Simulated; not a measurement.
PBE against PBEsol: YOF, pressure 4.5 GPa

Start from YOF (space group R-3m, No. 166; a = 3.820 Å, c = 19.110 Å (hexagonal axes)).

(Cell as relaxed with PBE.)

Levels (PAW): PBE (420 eV, no SOC); PBEsol (420 eV, spin-orbit coupling left out).

Each level relaxes its own structure.

```tsv
base	PBE	PBEsol
volume per atom	13.41 Å³	12.90 Å³
lattice parameter a	3.820 Å	3.774 Å
band gap	4.99 eV	4.96 eV
```

One thing is altered: cell and atoms relaxed at a pressure of 4.5 GPa.

```json
[
 {"quantity": "gap character", "PBE": "direct at H₀–L (14 % along)", "PBEsol": "___"},
 {"quantity": "band gap", "PBE": "5.04 eV", "PBEsol": "___"},
 {"quantity": "lattice parameter a", "PBE": "3.783 Å", "PBEsol": "___"}
]
```

Q: Predict the PBEsol column.

A: 
- gap character, PBEsol: direct at H₀–L (14 % along)
- band gap, PBEsol: 5.00 eV
- lattice parameter a, PBEsol: 3.741 Å

PBE's band gap lies 0.04 eV above PBEsol's; PBE's lattice parameter a lies 0.042 Å above PBEsol's (1.1 %); the two agree on the gap character. Neither level is exact; PBEsol is the comparison here, not a measurement.

Load acts through the strain it causes; cell and atoms are relaxed under it. Whether these cells are dynamically stable was not tested.
